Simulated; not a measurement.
The parent structure is AlAs in the wurtzite structure (space group P6_3mc, No. 186; a = 4.0033 Å, c = 6.5805 Å; a model cell, its experimental status unchecked).

Perturbation: a hydrostatic pressure of 4.2 GPa.

Levels (PAW, earlier PAW set): PBEsol (420 eV, without spin-orbit coupling); PBEsol+SOC (420 eV, spin-orbit coupling included).

The geometry is relaxed with PBEsol.

```
Property                             Result
--------------------------  ---------------
PBEsol smallest direct gap          1.90 eV
PBEsol band gap                     1.63 eV
PBEsol gap character        indirect, Γ → M
```

Task: Predict the smallest direct gap, band gap and gap character from PBEsol+SOC.

Result: The smallest direct gap shrinks by 0.104 eV, from 1.90 eV to 1.79 eV; the band gap decreases by 0.10 eV, from 1.63 eV to 1.53 eV; the gap character remains indirect, Γ → M.

Single points use the geometry relaxed with PBEsol. The spin-orbit shifts are approximate. Load acts through the strain it causes; cell and atoms are relaxed under it. No phonon test of stability was made. This is not the structure that AlAs has at room temperature and ambient pressure.
